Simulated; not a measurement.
Start of a relaxation of (Ga,In)(As,P) alloy cell Ga7InAs4P4 (zinc blende start), prepared with a machine-learned potential:

```yaml
crystal:
  lattice:
    - [0.00000, 5.67127, 5.67127]
    - [5.67227, -0.00351, 5.67479]
    - [5.67323, 5.67574, -0.00447]
  atoms:
    - { symbol: Ga, position: [0.00924, 0.98907, 0.01135] }
    - { symbol: Ga, position: [0.00665, 0.00328, 0.48342] }
    - { symbol: Ga, position: [0.99516, 0.49788, 0.01180] }
    - { symbol: Ga, position: [0.99496, 0.51013, 0.48733] }
    - { symbol: Ga, position: [0.49033, 0.98907, 0.01135] }
    - { symbol: In, position: [0.50496, 0.98681, 0.50328] }
    - { symbol: Ga, position: [0.49331, 0.51249, 0.00090] }
    - { symbol: Ga, position: [0.50757, 0.51013, 0.48733] }
    - { symbol: P, position: [0.12514, 0.12530, 0.12441] }
    - { symbol: As, position: [0.10436, 0.13248, 0.63304] }
    - { symbol: P, position: [0.12556, 0.62438, 0.12478] }
    - { symbol: As, position: [0.12450, 0.62454, 0.62645] }
    - { symbol: As, position: [0.63123, 0.13396, 0.10358] }
    - { symbol: As, position: [0.63012, 0.13248, 0.63304] }
    - { symbol: P, position: [0.62529, 0.62438, 0.12478] }
    - { symbol: P, position: [0.63161, 0.60361, 0.63317] }
```

Level of theory: PBE (plane waves to 420 eV, PAW). Spin–orbit coupling is left out. Its k-point mesh 4×4×4, Fermi–Dirac width 0.01 eV.

Held fixed: nothing of the cell; free forces relaxed under 0.03 eV/Å.

**Question.** What does it relax into, and how much energy is released?

**Answer.** The energy falls by 0.169 eV, and the end has space group Cm, which the start had and the run cannot lower.

```yaml
crystal:
  lattice:
    - [0.00000, 5.68069, 5.68069]
    - [5.68422, -0.00487, 5.68555]
    - [5.67937, 5.68071, -0.00002]
  atoms:
    - { symbol: Ga, position: [0.00453, 0.99477, 0.00538] }
    - { symbol: Ga, position: [0.00288, 0.00196, 0.49228] }
    - { symbol: Ga, position: [0.99748, 0.49869, 0.00636] }
    - { symbol: Ga, position: [0.99550, 0.50482, 0.49504] }
    - { symbol: Ga, position: [0.49532, 0.99477, 0.00538] }
    - { symbol: In, position: [0.50249, 0.99265, 0.50236] }
    - { symbol: Ga, position: [0.49769, 0.50633, 0.99828] }
    - { symbol: Ga, position: [0.50464, 0.50482, 0.49504] }
    - { symbol: P, position: [0.12498, 0.12535, 0.12470] }
    - { symbol: As, position: [0.10990, 0.13030, 0.63008] }
    - { symbol: P, position: [0.12492, 0.62519, 0.12508] }
    - { symbol: As, position: [0.12515, 0.62515, 0.62455] }
    - { symbol: As, position: [0.62985, 0.13028, 0.11002] }
    - { symbol: As, position: [0.62972, 0.13030, 0.63008] }
    - { symbol: P, position: [0.62481, 0.62519, 0.12508] }
    - { symbol: P, position: [0.63014, 0.60942, 0.63029] }
```
